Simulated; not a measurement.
# Stackings of Ir-slab on hBN

Shifts are of the upper layer in fractions of its own cell; each row is held in its registry by symmetry or ends near it. The vacuum step is the top level less the bottom one. One hBN sheet lies under a slab of Ir several layers thick, with 28 Ir atoms per cell (the planes next to the gap being B/N below and Ir above; 3×3 cells of hBN under √7×√7 cells of Ir, turned by about 19° from alignment with the Ir stretched in plane well past its bulk spacing to fit the hBN). Each such cell holds many local registries at once, so these rows don't compare aligned stackings. The last two rows are the same structure by symmetry, and the first two differ only in the starting spacing.

All values below come from PBE+D3(BJ) (plane waves to 420 eV, PAW). No spin–orbit coupling. A dipole correction is on.

```tsv
registry and contact	space group	spacing (Å)	energy over the lowest (meV/Å²)	vacuum step (eV)
antiparallel, no shift, started at 3.1 Å	P3	3.24	0.0	+0.93
antiparallel, no shift, started at 2.1 Å	P3	3.23	0.0	+0.94
antiparallel, shifted by (2/3,1/3), started at 2.1 Å	P3	3.23	0.0	+0.94
parallel, shifted by (2/3,1/3), started at 2.1 Å	P3	3.23	0.0	+0.94
```
